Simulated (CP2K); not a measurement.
**A self-consistent single point of HgBr₂ (Cmc2_1, 6 atoms in the cell) with CP2K**

Method: PBEsol, GPW, DZVP-MOLOPT-SR-GTH basis, GTH-PBE potentials (GTH_POTENTIALS) run with CP2K 2026.2.

Input as run:

```
&GLOBAL
  PROJECT scf
  RUN_TYPE ENERGY_FORCE
  PRINT_LEVEL MEDIUM
&END GLOBAL
&FORCE_EVAL
  METHOD Quickstep
  STRESS_TENSOR ANALYTICAL
  &DFT
    BASIS_SET_FILE_NAME BASIS_MOLOPT
    POTENTIAL_FILE_NAME GTH_POTENTIALS
    &QS
      METHOD GPW
      EPS_DEFAULT 1E-11
    &END QS
    &MGRID
      CUTOFF 500
      REL_CUTOFF 60
      NGRIDS 5
    &END MGRID
    &SCF
      SCF_GUESS ATOMIC
      EPS_SCF 1E-7
      MAX_SCF 100
      ADDED_MOS 9
      &DIAGONALIZATION
        ALGORITHM STANDARD
      &END DIAGONALIZATION
      &MIXING
        METHOD BROYDEN_MIXING
        ALPHA 0.2
        NBUFFER 8
        BETA 1.5
      &END MIXING
    &END SCF
    &KPOINTS
      SCHEME MONKHORST-PACK 4 4 2
      GAMMA_CENTERED T
    &END KPOINTS
    &XC
      &XC_FUNCTIONAL
        &PBE
          PARAMETRIZATION PBESOL
        &END PBE
      &END XC_FUNCTIONAL
    &END XC
    &PRINT
      &MO
        EIGENVALUES T
        OCCUPATION_NUMBERS T
        NDIGITS 8
        FILENAME mo
        &EACH
          QS_SCF 0
        &END EACH
        ADD_LAST NUMERIC
      &END MO
      &MULLIKEN ON
      &END MULLIKEN
    &END PRINT
  &END DFT
  &SUBSYS
    &CELL
      A 4.16402700 0.00000000 0.00000000
      B -1.47705500 3.89325500 0.00000000
      C 0.00000000 0.00000000 12.78552000
      PERIODIC XYZ
    &END CELL
    &COORD
      SCALED
      Hg       0.33469000     0.66531000     0.50016000
      Hg       0.66531000     0.33469000     0.00016000
      Br       0.39103000     0.60897000     0.87286000
      Br       0.60897000     0.39103000     0.37286000
      Br       0.94042000     0.05958000     0.12698000
      Br       0.05958000     0.94042000     0.62698000
    &END COORD
    &KIND Hg
      BASIS_SET DZVP-MOLOPT-SR-GTH-q12
      POTENTIAL GTH-PBE-q12
    &END KIND
    &KIND Br
      BASIS_SET DZVP-MOLOPT-SR-GTH-q7
      POTENTIAL GTH-PBE-q7
    &END KIND
  &END SUBSYS
  &PRINT
    &FORCES ON
    &END FORCES
    &STRESS_TENSOR ON
    &END STRESS_TENSOR
  &END PRINT
&END FORCE_EVAL
```

Output, abridged:

```
 GLOBAL| Method name                                                        CP2K
 GLOBAL| Project name                                                        scf
 GLOBAL| Run type                                                   ENERGY_FORCE

 CELL| Volume [angstrom^3]:                                           207.273978
 CELL| Vector a [angstrom]:       4.164     0.000     0.000   |a| =     4.164027
 CELL| Vector b [angstrom]:      -1.477     3.893     0.000   |b| =     4.164028
 CELL| Vector c [angstrom]:       0.000     0.000    12.786   |c| =    12.785520
 CELL| Angle (b,c), alpha [degree]:                                    90.000000
 CELL| Angle (a,c), beta  [degree]:                                    90.000000
 CELL| Angle (a,b), gamma [degree]:                                   110.776154
 CELL| Numerically orthorhombic:                                              NO
 CELL| Periodicity                                                           XYZ

 DFT| Spin restricted Kohn-Sham (RKS) calculation                            RKS
 DFT| Multiplicity                                                             1
 DFT| Number of spin states                                                    1
 DFT| Charge                                                                   0
 DFT| XC density smoothing                                                  NONE
 DFT| XC derivatives                                                          PW

 QS| Method:                                                                 GPW
 QS| Density plane wave grid type                        NON-SPHERICAL FULLSPACE
 QS| Number of grid levels:                                                    5
 QS| Density cutoff [a.u.]:                                                250.0
 QS| Multi grid cutoff [a.u.]: 1) grid level                               250.0
   [... lines left out ...]
 BRILLOUIN| Wavefunction type                                            COMPLEX
 BRILLOUIN| List of Kpoints [2 Pi/Bohr]                                       20
 BRILLOUIN| Number           Weight            X              Y              Z
 BRILLOUIN|     1           0.06250       -0.25000       -0.25000        0.00000
 BRILLOUIN|     2           0.06250       -0.25000       -0.25000        0.50000
 BRILLOUIN|     3           0.06250       -0.25000        0.00000        0.00000
   [... 17 lines left out ...]
 *******************************************************************************

 Extrapolation method: initial_guess

 Re-scaling the density matrix to get the right number of electrons
                  # Electrons              Trace(P)               Scaling factor
                           52                52.000                        1.000

 Number of electrons:                                                         52
 Number of occupied orbitals:                                                 26
 Number of molecular orbitals:                                                35

 Number of orbital functions:                                                102
 Number of independent orbital functions:                                    102
 SCF WAVEFUNCTION OPTIMIZATION

  Step     Update method      Time    Convergence         Total energy    Change
     1 NoMix/Diag. 0.20E+00      -     1.27656068      -135.8857339800 -1.36E+02
     2 Broy./Diag. 0.20E+00      -     0.01832869      -136.4305928131 -5.45E-01
     3 Broy./Diag. 0.20E+00      -     0.09453241      -136.1228073197  3.08E-01
     4 Broy./Diag. 0.20E+00      -     0.01229762      -135.8764135045  2.46E-01
     5 Broy./Diag. 0.20E+00      -     0.01658364      -135.8821220310 -5.71E-03
     6 Broy./Diag. 0.20E+00      -     0.00121175      -135.8644585172  1.77E-02
     7 Broy./Diag. 0.20E+00      -     0.00364639      -135.7826821866  8.18E-02
   [... 15 lines left out ...]
    23 Broy./Diag. 0.20E+00      -     0.00000035      -135.7218388545 -4.28E-06
    24 Broy./Diag. 0.20E+00      -     0.00000018      -135.7218418599 -3.01E-06
    25 Broy./Diag. 0.20E+00      -     0.00000018      -135.7218427146 -8.55E-07
    26 Broy./Diag. 0.20E+00      -     0.00000014      -135.7218421500  5.65E-07
    27 Broy./Diag. 0.20E+00      -     0.00000007      -135.7218416625  4.88E-07
  *** SCF run converged in    27 steps ***

  Electronic density on regular grids:        -51.9999999999        0.0000000001
  Core density on regular grids:               51.9999999992       -0.0000000008
  Total charge density on r-space grids:       -0.0000000007
  Total charge density g-space grids:          -0.0000000007

  Overlap energy of the core charge distribution:               0.00000004093479
  Self energy of the core charge distribution:               -253.11326369268818
  Core Hamiltonian energy:                                     68.42249497835596
  Hartree energy:                                              70.94323943873607
  Exchange-correlation energy:                                -21.97431242785064

  Total energy:                                              -135.72184166251199

                     Mulliken Population Analysis

 #  Atom  Element  Kind  Atomic population                           Net charge
       1     Hg       1         11.696008                              0.303992
       2     Hg       1         11.696008                              0.303992
       3     Br       2          7.150826                             -0.150826
       4     Br       2          7.150826                             -0.150826
       5     Br       2          7.153166                             -0.153166
       6     Br       2          7.153166                             -0.153166
 # Total charge                             52.000000                  0.000000

 ENERGY| Total FORCE_EVAL ( QS ) energy [hartree]           -135.721840877193529

 FORCES| Atomic forces [hartree/bohr]
 FORCES|   Atom     x               y               z               |f|
 FORCES|      1  1.18877227E-04 -8.20449051E-05 -1.83359560E-04   2.33417844E-04
 FORCES|      2 -1.18877220E-04  8.20449052E-05 -1.83359347E-04   2.33417673E-04
 FORCES|      3 -2.67449301E-03  1.84590035E-03 -1.61777562E-03   3.63007698E-03
 FORCES|      4  2.67449301E-03 -1.84590035E-03 -1.61777635E-03   3.63007731E-03
 FORCES|      5  2.54703550E-03 -1.75793534E-03  1.80940995E-03   3.58492550E-03
 FORCES|      6 -2.54703551E-03  1.75793534E-03  1.80940976E-03   3.58492542E-03
 FORCES| Sum     8.41709515E-14 -8.42804559E-14  1.65488294E-05
 FORCES| Total atomic force                                       1.65488294E-05

 STRESS| Analytical stress tensor [bar]
 STRESS|                        x                   y                   z
 STRESS|      x        2.26432667020E+03  -4.77262404866E+03   9.64613789720E-05
 STRESS|      y       -4.77262404866E+03  -1.35669167720E+03  -1.37098277873E-04
 STRESS|      z        9.64613789720E-05  -1.37098277873E-04   2.56374968405E+03
 STRESS| 1/3 Trace                                             1.15712822568E+03
```

The run converged in 27 iterations.

The starting cell comes from a database of computed structures (which also holds hypothetical and non-ambient phases and stackings), without a prior relaxation at this level. Values carry the incompleteness of an atom-centred basis. The potentials were made for another functional than the one used.

Cost on one core of a shared machine: roughly 2 min.
